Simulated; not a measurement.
zinc blende GaP, (111) cell, on its own PBE lattice.

```yaml
crystal:
  lattice:
    - [3.89351, 0.00000, 0.00000]
    - [-1.94675, 3.37188, 0.00000]
    - [0.00000, 0.00000, 9.53643]
  atoms:
    - { symbol: Ga, position: [0.00000, 0.00000, 0.00000] }
    - { symbol: P, position: [0.00000, 0.00000, 0.25000] }
    - { symbol: Ga, position: [0.33333, 0.66667, 0.33333] }
    - { symbol: P, position: [0.33333, 0.66667, 0.58333] }
    - { symbol: Ga, position: [0.66667, 0.33333, 0.66667] }
    - { symbol: P, position: [0.66667, 0.33333, 0.91667] }
```

Values marked by level come from PBE (plane waves to 420 eV, PAW); r2SCAN (plane waves to 500 eV, PAW); PBE with spin-orbit coupling (plane waves to 420 eV, PAW); HSE06 (plane waves to 420 eV, PAW); HSE06 with spin-orbit coupling (plane waves to 420 eV, PAW). Geometries and values that name no level are of the first. Values not marked SOC have no spin–orbit coupling; PBE gaps are too small against experiment. Its k-point mesh 9×9×3, Fermi–Dirac width 0.01 eV. HSE06 ran on meshes of its own (6×6×2); its edges and gaps are taken over the mesh and over extra points off it, mostly where PBE has its edges.

All levels ran on one geometry.

```tsv
level	mesh	gap (eV)	valence edge over the mean potential (eV)	conduction edge (eV)
PBE	9×9×3	1.58	3.36	4.94
r2SCAN	9×9×3	1.89	3.17	5.07
HSE06	6×6×2	?	?	?
PBE+SOC	9×9×3	1.55	3.39	4.94
HSE06+SOC	6×6×2	?	?	?
```

Q: What belongs in the gaps?

A: 
- HSE06, gap (eV): 2.35
- HSE06, valence edge over the mean potential (eV): 2.93
- HSE06, conduction edge (eV): 5.28
- HSE06+SOC, gap (eV): 2.32
- HSE06+SOC, valence edge over the mean potential (eV): 2.96
- HSE06+SOC, conduction edge (eV): 5.28
